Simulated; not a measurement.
## Response to strain in MgSe

Take MgSe in the rock salt structure (space group Fm-3m, No. 225; a = 5.391 Å) as the base. Axes: x, y, z lie along the cube axes.

Strains are applied to the cell and any free atomic positions relax; under biaxial strain the out-of-plane vector relaxes too.

Level of theory: LDA/PAW, without spin-orbit coupling.

```csv
"biaxial strain, plane normal [001], relaxed out of plane (%)",out-of-plane strain (%)
-3,1.67
-2.5,1.38
-2,1.10
-1.5,0.82
-1,?
-0.5,0.26
0,0.00
```

Q: Fit ε⊥ = −νε + γε² (strains in %) to the rows shown and predict the withheld row.

A: Least squares on the printed values gives ν = 0.53 (the biaxial Poisson response) and γ = 0.008 (largest residual 0.01 %); this predicts 0.54 %, and the run gives 0.54 %, in agreement.

No phonon test of stability was made.
